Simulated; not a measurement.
**Input and output of a self-consistent single point for LiF (Fm-3m, 2 atoms in the cell) (unnamed code)**

Computed with PBE, PAW files (plane waves; the unnamed code).

Input as run:

Unnamed-code input:
```yaml
crystal:
  lattice:
    - [0.00000000, 2.01803100, 2.01803100]
    - [2.01803100, 0.00000000, 2.01803100]
    - [2.01803100, 2.01803100, 0.00000000]
  atoms:
    - { symbol: Li, position: [0.00000000, 0.00000000, 0.00000000] }
    - { symbol: F, position: [0.50000000, 0.50000000, 0.50000000] }
basis:
  ecutwfc: 420.0
kpoints:
  mp_grid:
    grid: [9, 9, 9]
hamiltonian:
  xc: pbe
  pseudopotentials:
    paw: { folder: ./paw }
    kind: paw
scf:
  occupations:
    method: fixed
output:
  forces: true
  eigenvalues: true
  stress: true
```

The program printed (abridged):

```
WARN dft: RAYON_NUM_THREADS=1 ignored (pool sized by the plan → 1); use --threads N
Pseudopotentials: kind: paw
Pseudopotential: Li, paw, valence charge 3
Pseudopotential: F, paw, valence charge 7
Crystal: 2 atoms, lattice volume = 16.437 Å³
Basis set: ecut = 420 eV, 331 PW (Γ), exchange–correlation on 40×40×40 points (8 copies of the dense FFT grid, shifted against one another)
Bands: 9, of which v1, the nominal top of the filled ones, is band 5 counted from 1 (4 counted from 0)
Symmetry: 48 space group operations
Space group: Fm-3m (ITA 225), of the structure as read, at distance tolerance 2.5e-5 Å
k-points: 35 of 729
Initial density: superposition of atomic densities (chi_scale 0.1, normalization cell, long waves kept (reshape's long-wave potential 0.00 eV rms))
Initial wavefunctions: pseudopotential atomic-orbital guess
Eigensolver: davidson
Functional: x = pbe(κ = 0.804, μ = 0.2195149727645171), c = pbe(β = 0.06672455060314922)
SCF iter   1: F=—  HF=-1016.037734 eV  |F-HF|=—  |Δ(HF+E_count)|=         —  Δρ=5.90e-2  dr2=3.00e-1  ethr=3.10e-3  ⟨swp⟩=3.9  Hψ=1721  notcnv=0  defer=62
all-band conjugate gradients solve this SCF's bands
preconditioner: auto → none
SCF iter   2: F=—  HF=-1016.139425 eV  |F-HF|=—  |Δ(HF+E_count)|=   1.02e-1  Δρ=3.10e-2  dr2=7.78e-2  ethr=3.00e-3  ⟨swp⟩=2.0  Hψ=675  notcnv=0  defer=60
SCF iter   3: F=—  HF=-1016.178979 eV  |F-HF|=—  |Δ(HF+E_count)|=   3.96e-2  Δρ=1.75e-2  dr2=2.51e-2  ethr=7.78e-4  ⟨swp⟩=2.0  Hψ=528  notcnv=0  defer=65
SCF iter   4: F=—  HF=-1016.174229 eV  |F-HF|=—  |Δ(HF+E_count)|=   4.75e-3  Δρ=1.22e-3  dr2=1.62e-4  ethr=2.51e-4  ⟨swp⟩=2.4  Hψ=493  notcnv=0  defer=66
SCF iter   5: F=—  HF=-1016.174396 eV  |F-HF|=—  |Δ(HF+E_count)|=   1.67e-4  Δρ=1.22e-4  dr2=1.14e-6  ethr=1.62e-6  ⟨swp⟩=2.7  Hψ=543  notcnv=0  defer=68
SCF iter   6: F=—  HF=-1016.174346 eV  |F-HF|=—  |Δ(HF+E_count)|=   5.01e-5  Δρ=1.55e-5  dr2=1.81e-8  ethr=1.00e-9  ⟨swp⟩=5.4  Hψ=1595  notcnv=0
SCF iter   7: F=-1016.174346 eV  HF=-1016.174346 eV  |F-HF|=8.37e-10  |Δ(HF+E_count)|=   2.12e-8  Δρ=2.47e-6  dr2=3.22e-10  ethr=1.81e-10  ⟨swp⟩=1.9  Hψ=1325  notcnv=0
SCF 1 converged in 7 iterations: F = -1016.174346 eV  dr2 = 3.22e-10
SCF converged after 7 iterations
Free energy (F): -1016.174346 eV
Harris-Foulkes:  -1016.174346 eV  (|F-HF|=8.37e-10)
Internal energy: -1016.174346 eV  (E = F + TS)
E sigma→0 (E₀):  -1016.174346 eV
Fermi energy:    0.913812 eV
--- Per-component energies (eV) ---
  E_band       = -118.478587
  E_kinetic    = 216.162757
  E_local      = -655.312407  (includes V_loc(G=0)·N_el)
  E_nonlocal   = 67.706574
  E_hartree    = 227.815561
  E_xc         = -87.206514
  E_vxc        = -111.932690  (∫ρ·V_xc dr)
  E_paw        = -229.324520  (= ΣΔE_a)
  E_vpaw       = -90.735063  (= ΣTr[D̂ρ^β])
  E_aug_tail   = 0.001028  (compensation charges beyond the density's cutoff)
  E_ewald      = -556.016824
  E_smearing   = -0.000000  (= −TS)
  E_closure    = -0.000000  (closes the sum)
  Σ components = -1016.174346   (vs F -1016.174346, Δ=0.00e0)
--- Forces (eV/Å), atoms counted from 1 ---
  atom   1  Li    -0.00000000    -0.00000000    -0.00000000
  atom   2  F      0.00000000    -0.00000000    -0.00000000
  max |Σ_I F_I| component: 3.22e-29 eV/Å
--- Stress (GPa, compression-positive) ---
        1.624244       0.000000       0.000000
        0.000000       1.624244       0.000000
       -0.000000      -0.000000       1.624244
  P = ⅓ Tr σ = 1.6242 GPa (16.242 kbar)
  The stress holds the Pulay correction. Without it, at fixed plane waves, as pw.x and ABINIT print it: P = 1.2381 GPa
--- Band table (eV; the first three rows and the last of 35) ---
  k-point 0: bands = ["-39.9907", "-19.0337", "0.9138", "0.9138", "0.9138", "9.9556", "24.7939", "24.7939", "24.7939"]
  k-point 1: bands = ["-39.9840", "-18.9869", "0.5659", "0.8864", "0.8864", "10.3114", "21.8323", "23.3929", "23.3929"]
  k-point 2: bands = ["-39.9672", "-18.8651", "-0.2288", "0.8187", "0.8187", "11.0530", "19.2678", "21.7759", "21.7759"]
  k-point 34: bands = ["-39.9193", "-18.3891", "-1.2760", "-0.9229", "0.1633", "15.4407", "16.0729", "18.6728", "20.1331"]
```

The run converged in 7 iterations.

The starting cell comes from a database of computed structures (which also holds hypothetical and non-ambient phases and stackings), without a prior relaxation at this level. Its lattice was rescaled by a random factor within 2.5 % of one. The unnamed code's pressure includes its estimate of the finite-basis (Pulay) stress.
